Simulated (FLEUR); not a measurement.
## How far to go with the k-point mesh: GaAs (R3m, 2 atoms in the cell)

```yaml
crystal:
  lattice:
    - [0.00000, 2.83913, 2.83913]
    - [2.83913, 0.00000, 2.83913]
    - [2.83913, 2.83913, 0.00000]
  atoms:
    - { symbol: Ga, position: [0.00508, 0.00508, 0.00508] }
    - { symbol: As, position: [0.25000, 0.25000, 0.25000] }
```

Computed with FLEUR with PBEsol, all-electron FLAPW (FLEUR), scalar-relativistic valence.

Base settings: Kmax = 3.8 1/bohr; GmaxXC = 13.3 1/bohr; xcFunctional = PBEs; jspins = 1; l_soc = F; mode = hist; fermiSmearingEnergy = 0.00073499 Htr; mesh (inpgen div1-3) = 3 3 3; inpgen gamma flag = false; Gmax = 13.3 1/bohr.

Moved along: kpt_gamma.

Only quantities that move along the ladder and can be compared are tabulated.

The starting cell has typed, rounded lattice constants, without a prior relaxation at this level. Its lattice was rescaled by up to half a per cent. One atom was moved a little off its site on purpose. Values depend on the basis (sphere radii, cutoffs, local orbitals), which need not be converged.

Steps (kpt_div): 2 2 2; 3 3 3; 4 4 4; 5 5 5; 7 7 7; 9 9 9; 11 11 11; 13 13 13; 16 16 16; 18 18 18.

**Question.** What is the coarsest kpt_div that holds the forces within 0.005 eV/Å of the last step, with all finer ones?

**Answer.** 7 7 7; the step before is off by 0.005 eV/Å.

**Question.** What is the coarsest kpt_div that holds the free energy within 0.5 meV/atom of the last step, with all finer ones?

**Answer.** 13 13 13; the step before is off by 0.95 meV/atom.

| kpt_div | free energy less the last step's (meV/atom) | largest difference of a force vector from the last step's (eV/Å) | gap on the mesh (eV) |
|---|---|---|---|
| 2 2 2 | 1236.35 | 0.050 | 0.164 |
| 3 3 3 | 294.01 | 0.024 | 0.220 |
| 4 4 4 | 97.02 | 0.011 | 0.241 |
| 5 5 5 | 33.37 | 0.005 | 0.250 |
| 7 7 7 | 6.29 | 0.002 | 0.256 |
| 9 9 9 | 1.32 | 0.001 | 0.257 |
| 11 11 11 | 0.95 | 0.000 | 0.258 |
| 13 13 13 | 0.15 | 0.000 | 0.258 |
| 16 16 16 | -0.02 | 0.000 | 0.258 |
| 18 18 18 | 0.00 | 0.000 | 0.258 |
